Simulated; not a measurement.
Abridged output:

```
Pseudopotential: Mo, paw, valence charge 14
Pseudopotential: Pt, paw, valence charge 18
Pseudopotential: Te, paw, valence charge 16
Crystal: 6 atoms, lattice volume = 123.477 Å³
Basis set: ecut = 420 eV, 2437 PW (Γ), exchange–correlation on 60×60×90 points (8 copies of the dense FFT grid, shifted against one another)
Bands: 55, of which v1, the nominal top of the filled ones, is band 48 counted from 1 (47 counted from 0)
Symmetry: 16 space group operations
k-points: 105 of 968
Functional: x = pbesol(κ = 0.804, μ = 0.12345679012345678), c = pbesol(β = 0.046)
SCF iter   1: F=—  HF=-48369.535017 eV  |F-HF|=—  |Δ(HF+E_count)|=         —  Δρ=8.43e-2  dr2=1.28e1  ethr=3.10e-3  ⟨swp⟩=6.1  Hψ=21017  notcnv=0
SCF iter   2: F=—  HF=-48367.717648 eV  |F-HF|=—  |Δ(HF+E_count)|=    1.82e0  Δρ=4.56e-2  dr2=2.02e0  ethr=3.10e-3  ⟨swp⟩=3.0  Hψ=13261  notcnv=0  defer=13
SCF 1 converged in 10 iterations: F = -48367.052686 eV  dr2 = 5.33e-10
SCF converged after 10 iterations
Free energy (F): -48367.052686 eV
Internal energy: -48366.997691 eV  (E = F + TS)
E sigma→0 (E₀):  -48367.025189 eV
Entropy (-TS):   -0.054995 eV (-9.166 meV/atom)
Fermi energy:    16.284939 eV
--- Forces (eV/Å), atoms counted from 1 ---
  atom   1  Mo     0.00000000     0.00000000     0.00002902
  atom   2  Mo     0.00000000     0.00000000    -0.00002902
  atom   3  Pt     0.00000000     0.00000000    -0.00000000
  atom   4  Te    -0.00000000     0.00000000    -0.00000000
  atom   5  Te    -0.00000000     0.00000000    -0.00000000
  atom   6  Pt     0.00000000     0.00000000     0.00000000
--- Stress (GPa, compression-positive) ---
        0.000339       0.000000       0.000000
        0.000000       0.000339       0.000000
        0.000000       0.000000      -0.000434
  P = ⅓ Tr σ = 0.0001 GPa (0.001 kbar)
```

**Question.** What was computed, and what are the main results?

**Answer.** MoPtTe, 6 atoms in the cell, with PBEsol, PAW, 420 eV (spin-orbit coupling left out), earlier PAW set. The last SCF converged to F = -48367.052686 eV, or -8061.1754 eV per atom, at a pressure of 0.00 GPa. The total energy compares only with runs of the same code, potentials and settings.

Each cell is one ordered arrangement of few atoms, which overstates ordering effects compared with a random alloy. Stability against distortions was not tested. The final runs are not spin-polarised. The cell is hypothetical: it was made from MoTe2 in a cubic fluorite-type structure (Fm-3m), not the real layered one, by putting Pt on half of the Te sites (6 atoms, P4/nmm). Magnetic order was not tried.
